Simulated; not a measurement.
# VO2: alloy series

The reference is VO2 in the rutile structure (space group P4_2/mnm, No. 136; ferromagnetic).

```
VO2
1.0
    4.54029     0.00000     0.00000
    0.00000     4.54029     0.00000
    0.00000     0.00000     2.83027
V O
2 4
Direct
  0.00000   0.00000   0.00000
  0.50000   0.50000   0.50000
  0.30031   0.30031   0.00000
  0.80031   0.19969   0.50000
  0.19969   0.80031   0.50000
  0.69969   0.69969   0.00000
```

The other end (x = 1) is CrO2 in the rutile structure (space group P4_2/mnm, No. 136; ferromagnetic): 9.41 Å³/atom, gap zero.

Cr replaces a fraction x of V; each row is one arrangement (x, atoms in the cell, starting space group or random), fully relaxed.

Calculations: unnamed code, r2SCAN, PAW, cutoff 500 eV, no SOC.

Notes on the quantities. mixing energy: to 0.01 eV only: unlike meshes or grids.

```tsv
variant	shortest interatomic distance	mixing energy
base	1.910 Å	–
x(Cr) = 0.25, 12 atoms, Immm	1.864 Å	-0.03 eV/atom
x(Cr) = 0.5, 12 atoms, Pmn2_1	…	-0.03 eV/atom
x(Cr) = 0.5, 12 atoms, P-42_1m	1.821 Å	-0.05 eV/atom
```

### Question
What belongs in the blanks?

### Answer

- x(Cr) = 0.5, 12 atoms, Pmn2_1, shortest interatomic distance: 1.775 Å

These are small ordered cells, not random alloys; other orderings at the same x differ. Stability against distortions was not tested. Rutile is the high-temperature phase of VO2 and is not ferromagnetic in experiment; the low-temperature phase is monoclinic, with paired V atoms. The mixing energies are against the ferromagnetic rutile ends, so they do not show stability against the real ground states. No Hubbard U is applied and the magnetic state is the run's own (V3CrO8 ferromagnetic; CrO2 ferromagnetic; VCrO4 ferromagnetic); other magnetic orders, such as antiferromagnetic ones that fit in these same cells, were not tried and can change the gap. The zero or small gap of VCrO4 can change with the level of theory.
